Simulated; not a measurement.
Take MgO in the rock salt structure (space group Fm-3m, No. 225; a = 4.159 Å) as the base. Axes: x, y, z lie along the cube axes.

Calculations: DFT with LDA, PAW potentials and a 420 eV plane-wave cutoff, scalar-relativistic without spin-orbit coupling.

Strains are applied to the cell with its other strains held at zero, and any free atomic positions relax.

One change was made to it. Results:

```json
[
 {"quantity": "band gap", "base": "5.03 eV", "after": "5.13 eV"},
 {"quantity": "electron mass", "base": "0.36 mₑ (at Γ)", "after": "0.37 mₑ (at Γ)"},
 {"quantity": "gap character", "base": "direct at Γ", "after": "direct at Γ"}
]
```

Task: Which of these changes matches the shifts?
A. uniaxial strain ε_zz = +1.00 %
B. uniaxial strain ε_zz = −1.00 %
C. uniaxial strain ε_zz = +3.00 %
D. uniaxial strain ε_zz = +1.50 %

Result: B, uniaxial strain ε_zz = −1.00 %. For comparison, the band gap in the other runs: uniaxial strain ε_zz = −1.50 % gives 5.18 eV; uniaxial strain ε_zz = +1.50 % gives 4.86 eV; uniaxial strain ε_zz = +1.00 % gives 4.92 eV; uniaxial strain ε_zz = +3.00 % gives 4.69 eV.

Masses are band curvatures over ±0.01 Å⁻¹ around the edge. Whether these cells are dynamically stable was not tested. Labels are those of the standard path for the cell's own space group.
